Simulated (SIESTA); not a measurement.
```xyz
8
Lattice="2.5688 1.4831 4.6408 -2.5688 1.4831 4.6408 0.0000 -2.9662 4.6408" Properties=species:S:1:pos:R:3 pbc="T T T"
Ca     0.0000     0.0000     6.9613
Co     0.0000     0.0000     0.0000
F     -0.7169     1.6757     8.2361
F      0.7169    -1.6757     5.6865
F     -1.0928    -1.4587     8.2361
F      1.0928     1.4587     5.6865
F      1.8096    -0.2170     8.2361
F     -1.8096     0.2170     5.6865
```
Moments meant for the start (each program seeds them in its own way; μB, in the order of the atoms Ca Co F F F F F F): 0.0 3.0 0.0 0.0 0.0 0.0 0.0 0.0.

Method of the run: GGA PBEsol, numerical atomic orbitals DZP, PseudoDojo PBEsol standard norm-conserving potentials (rewritten from UPF to PSML) run with SIESTA.

The set-up and first iterations of a SIESTA log for CaCoF₆ (R-3, 8 atoms in the cell):

```
reinit: Reading from file input.fdf

reinit: System Name: CaCoF6
reinit: System Label: cacof6

NOTE on units for spin output:
{S} is the spin magnetic moment, in units of the Bohr magneton,
assuming a g-factor for the electron spin of exactly 2.
The spin magnetic moment is then numerically equal to the charge inbalance,
in units of electrons, between the spin-up and -down channels.

coor:   Atomic-coordinates input format  =     Cartesian coordinates
coor:                                            (in Bohr units)

siesta: Atomic coordinates (Bohr) and species
siesta:      0.00000   0.00000  13.15490  1        1
siesta:      0.00000   0.00000   0.00000  2        2
siesta:     -1.35466   3.16658  15.56389  3        3
siesta:      1.35466  -3.16658  10.74591  3        4
siesta:     -2.06501  -2.75646  15.56389  3        5
siesta:      2.06501   2.75646  10.74591  3        6
siesta:      3.41967  -0.41013  15.56389  3        7
   [... lines left out ...]
diag: Parallel block-size                           = 64
diag: Parallel distribution                         =     1 x     1
diag: Used triangular part                          = Lower
diag: Absolute tolerance                            =  0.100E-15
diag: Orthogonalization factor                      =  0.100E-05
diag: Memory factor                                 =  1.0000

superc: Internal auxiliary supercell:     5 x     5 x     5  =     125
superc: Number of atoms, orbitals, and projectors:   1000  13250  14250

                        Single-point calculation

superc: Internal auxiliary supercell:     5 x     5 x     5  =     125
superc: Number of atoms, orbitals, and projectors:   1000  13250  14250

outcell: Unit cell vectors (Ang):
        2.568840    1.483120    4.640849
       -2.568840    1.483120    4.640849
        0.000000   -2.966240    4.640849

outcell: Cell vector modules (Ang)   :    5.507818    5.507818    5.507818
outcell: Cell angles (23,13,12) (deg):     55.6016     55.6016     55.6016
outcell: Cell volume (Ang**3)        :    106.0870
new_DM -- step:     1
Initializing Density Matrix...

Attempting to read DM from file... Failed...
initDM: WARNING: atom 1 has a closed-shell and cannot be polarized
DM filled with atomic data (user-defined):

InitMesh: MESH = 54 x 54 x 54 = 157464
InitMesh: Mesh cutoff (required, used) =   350.000   374.192 Ry

stepf: Fermi-Dirac step function
        iscf     Eharris(eV)        E_KS(eV)     FreeEng(eV)     dDmax    Ef(eV) dHmax(eV)
   scf:    1    -9130.429648    -9189.861788    -9189.867910  0.875765 -1.155984 40.891799
     spin moment: {S} , |S| = {        0.0        0.0    4.98473 }     4.98473
   scf:    2    -9213.783757    -9202.491037    -9202.493455  0.207611 -3.740086 29.673893
     spin moment: {S} , |S| = {        0.0        0.0    4.99358 }     4.99358
   scf:    3    -9038.079790    -9171.665562    -9171.763625  0.668295 -8.355977 47.466920
     spin moment: {S} , |S| = {        0.0        0.0    0.61865 }     0.61865
   scf:    4    -9199.391787    -9215.946778    -9216.049524  0.464827 -6.377906 10.121092
     spin moment: {S} , |S| = {        0.0        0.0    4.17605 }     4.17605
   scf:    5    -9215.812129    -9215.879942    -9215.980013  0.003751 -6.383829 10.290870
     spin moment: {S} , |S| = {        0.0        0.0    4.21360 }     4.21360
   scf:    6    -9198.166479    -9213.214497    -9213.290762  0.372856 -7.757631 16.882570
     spin moment: {S} , |S| = {        0.0        0.0    1.08777 }     1.08777
   scf:    7    -9199.389995    -9206.851271    -9206.910642  0.029506 -8.101393 24.485968
     spin moment: {S} , |S| = {        0.0        0.0    1.00874 }     1.00874
   scf:    8    -9223.131891    -9217.668677    -9217.766214  0.071199 -7.271087  7.504875
     spin moment: {S} , |S| = {        0.0        0.0    1.23088 }     1.23088
   [... lines left out ...]
```

**Question.** How does the run end?

**Answer.** The run converged in 25 iterations. Its thresholds were met; that alone does not show that basis and mesh suffice. Warnings to mind: initDM: WARNING: atom 1 has a closed-shell and cannot be polarized. It ends on: free energy E − TS -9218.9616 eV; Fermi level (on the code's own zero) -7.28 eV; pressure -3.20 GPa; largest force (vector length) 0.920 eV/Å; size of the cell's spin moment 1.00 μB; site moments (μB, in the program's spheres or projections) Ca 0.00, Co 0.79, F 0.03, F 0.03, F 0.03, F 0.03, F 0.03, F 0.03. The log goes on:

```
     spin moment: {S} , |S| = {        0.0        0.0    0.99999 }     0.99999
   scf:   18    -9218.886324    -9218.886324    -9218.961577  0.000268 -7.279610  0.018071
   [... lines left out ...]
   scf:   22    -9218.886442    -9218.886391    -9218.961630  0.000494 -7.279469  0.001014
     spin moment: {S} , |S| = {        0.0        0.0    0.99999 }     0.99999
   scf:   23    -9218.886393    -9218.886392    -9218.961630  0.000017 -7.279405  0.000904
     spin moment: {S} , |S| = {        0.0        0.0    0.99999 }     0.99999
   scf:   24    -9218.886407    -9218.886400    -9218.961631  0.000078 -7.279222  0.000280
     spin moment: {S} , |S| = {        0.0        0.0    0.99999 }     0.99999
   scf:   25    -9218.886401    -9218.886400    -9218.961631  0.000006 -7.279239  0.000223
     spin moment: {S} , |S| = {        0.0        0.0    0.99999 }     0.99999
SCF Convergence by DM+H criterion
max |DM_out - DM_in|         :     0.0000062976
max |H_out - H_in|      (eV) :     0.0002230708
SCF cycle converged after 25 iterations

Using DM_out to compute the final energy and forces

siesta: E_KS(eV) =            -9218.8864

siesta: E_KS - E_eggbox =     -9218.8864

siesta: Atomic forces (eV/Ang):
     1    0.000000    0.000000    0.000000
     2    0.000000   -0.000000   -0.000000
     3   -0.062192    0.740396    0.541710
     4    0.062193   -0.740396   -0.541710
     5   -0.610109   -0.424059    0.541710
     6    0.610109    0.424059   -0.541711
     7    0.672298   -0.316337    0.541709
     8   -0.672299    0.316337   -0.541709
   Tot   -0.000000    0.000001   -0.000001
   Max    0.740396
   Res    0.459757    sqrt( Sum f_i^2 / 3N )
   Max    0.740396    constrained

Stress tensor Voigt[x,y,z,yz,xz,xy] (kbar):       30.16       30.16       35.69       -0.00        0.00       -0.00
   [... lines left out ...]
siesta: FreeEng =     -9218.961631
siesta: Cell volume =        106.086967 Ang**3
siesta:         -32.00073900        -91.68018472  kBar
   [... lines left out ...]

Mulliken Atomic Populations:
Atom #   charge [q] valence [e]      Sz [e]  Species
     1     1.116812    8.883188   -0.000200  Ca
     2     0.973192   16.026808    0.793147  Co
     3    -0.348334    7.348334    0.034507  F
     4    -0.348334    7.348334    0.034507  F
     5    -0.348334    7.348334    0.034507  F
     6    -0.348334    7.348334    0.034507  F
     7    -0.348334    7.348334    0.034507  F
     8    -0.348334    7.348334    0.034507  F
 Total    -0.000000                0.999991
```

For comparison: a first run was changed to give this one (lattice scaled by 0.98), and from it to this one the free energy goes down by 102 meV/atom, the pressure goes from -2.22 to -3.20 GPa, the largest force goes from 0.178 to 0.920 eV/Å and the size of the net moment goes from 0.54 to 0.12 μB/atom. The first run ended in a high-spin state of Co and this one in a low-spin state, so these differences mix the change of spin state with the compression and are not the effect of the smaller lattice alone.

The starting cell comes from a database of computed structures (which also holds hypothetical and non-ambient phases and stackings), without a prior relaxation at this level. For this run, on top of that: lattice scaled by 0.98. With one magnetic atom in the cell only a parallel order is possible. Values carry the incompleteness of an atom-centred basis. With a pressure of about -3 GPa the cell is away from its equilibrium volume at this level.

The run was DFT, GGA PBEsol, numerical atomic orbitals DZP, PseudoDojo PBEsol standard norm-conserving potentials (rewritten from UPF to PSML). Main settings of its input:

XC.functional: GGA
XC.authors: PBEsol
potentials: PseudoDojo PBEsol standard
PAO.BasisSize: DZP
PAO.EnergyShift: 0.01 Ry
MeshCutoff: 350 Ry
kgrid.MonkhorstPack: 4 4 4
OccupationFunction: FD
ElectronicTemperature: 580.23 K
Spin: polarized
DM.InitSpin: [1 +0.00, 2 +3.00, 3 +0.00, 4 +0.00, 5 +0.00, 6 +0.00, 7 +0.00, 8 +0.00]
MaxSCFIterations: 150
